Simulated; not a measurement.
CdTe (F-43m) under uniaxial stress along [110] (compression positive): band gap by r2SCAN with spin-orbit coupling, rigid bands (plane waves, PAW). The direction [110] refers to the conventional cubic axes. The unloaded cell, given as its primitive cell:

```cif
data_CdTe
_chemical_formula_sum 'Cd1 Te1'
_space_group_name_H-M_alt 'P 1'
_space_group_IT_number 1
_cell_length_a 4.58863
_cell_length_b 4.58863
_cell_length_c 4.58863
_cell_angle_alpha 60.000
_cell_angle_beta 60.000
_cell_angle_gamma 60.000
loop_
_space_group_symop_operation_xyz
  'x, y, z'
loop_
_atom_site_label
_atom_site_type_symbol
_atom_site_fract_x
_atom_site_fract_y
_atom_site_fract_z
_atom_site_occupancy
Cd1 Cd 0.00000 0.00000 0.00000 1
Te1 Te 0.25000 0.25000 0.25000 1
```

```csv
uniaxial stress along [110] (compression positive) (GPa),volume per atom (Å³),band gap (eV)
-3.5,34.88,?
-2.5,34.75,0.82
-1.5,34.54,0.89
-0.5,34.29,0.97
0,34.16,1.01
0.5,34.02,0.99
```

Fit a straight line to band gap against the load over the rows given, and predict the row at -3.5 GPa.

The means are x̄ = -0.800 GPa and ȳ = 0.9360; Σ(x − x̄)(y − ȳ) = 0.3690 and Σ(x − x̄)² = 5.800, so the slope is 63.6 meV per GPa, and the rows given lie within 29 meV of the line. At -3.5 GPa the line gives 0.76 eV; the calculation gives 0.77 eV, 0.75 % from it. That closeness is partly luck: among these rows the gap is largest at zero load and falls under both tension and compression, since uniaxial stress of either sign splits the top of the valence band. The line runs across this kink, so its slope describes neither side.

 Stresses and pressures are the targets of the relaxation. Gaps are read from bands interpolated between the points of an 8×8×8 k-mesh. At -3.5 GPa the mesh points alone give 0.79 eV instead of 0.77 eV, so the line's agreement there is closer than the gap itself is known. The structure type is held at every load. Geometry: cell and atoms relaxed with PBEsol.
